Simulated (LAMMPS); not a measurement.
Size series of Si (diamond structure), shape film, heated in steps. The energies are at 0 K for unreconstructed surfaces, whose outermost atoms have two neighbours each.

Model: classical MD, pair style edip, file Si.edip (LAMMPS).

| atoms | energy above bulk | surface mobile from |
|---|---|---|
| 648 | 0.431 eV/atom | 1215 K |
| 1080 | 0.259 eV/atom | 1316 K |
| 1656 | 0.169 eV/atom | 1316 K |

The surface counts as mobile by the share of all atoms in the film that moved over 2 Å. At 1215 K this share is 0.076, 0.044 and 0.030 from the thinnest film to the thickest. Thicker films have a smaller share of surface atoms, so the later onset doesn't show that their surfaces are less mobile.

Caution: the potential energy dips early on heating in all three films as they rearrange, so no melting point is read from it.
